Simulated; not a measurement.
The parent structure is CuI in the zinc blende structure (space group F-43m, No. 216; a = 5.9393 Å).

Structures relaxed with PBEsol, PAW, 420 eV (scalar-relativistic without spin-orbit coupling).

Base:

Simulated powder pattern, Cu Kα1, λ = 1.54056 Å (kinematic, ideal powder, no thermal factors, no anomalous dispersion; the 10 strongest lines at most, above 2 %, up to 2θ = 90°):

```csv
2θ (°),I/Imax (%),hkl
25.96,100,(111)
30.07,7.7,(200)
43.04,70,(220)
50.95,46,(311)
53.39,2.1,(222)
62.50,11,(400)
68.85,18,(331)
70.90,3.0,(420)
78.89,22,(422)
84.74,14,(511)
```

One thing is altered: the cell is scaled by 0.9900 in all directions; the atoms relax in the strained cell.

**Question.** How do the reflections move or split?

**Answer.** 
Simulated powder pattern, Cu Kα1, λ = 1.54056 Å (kinematic, ideal powder, no thermal factors, no anomalous dispersion; the 10 strongest lines at most, above 2 %, up to 2θ = 90°):

```csv
2θ (°),d (Å),I/Imax (%),hkl
26.23,3.395,100,(111)
30.38,2.940,7.7,(200)
43.50,2.079,69,(220)
51.50,1.773,45,(311)
53.98,1.697,2.1,(222)
63.20,1.470,11,(400)
69.64,1.349,18,(331)
71.73,1.315,3.0,(420)
79.85,1.200,22,(422)
85.80,1.132,14,(333)
```

The indices refer to the base's conventional cell; one index is shown for lines that coincide.

Whether these cells are dynamically stable was not tested. All final runs are without spin polarisation.
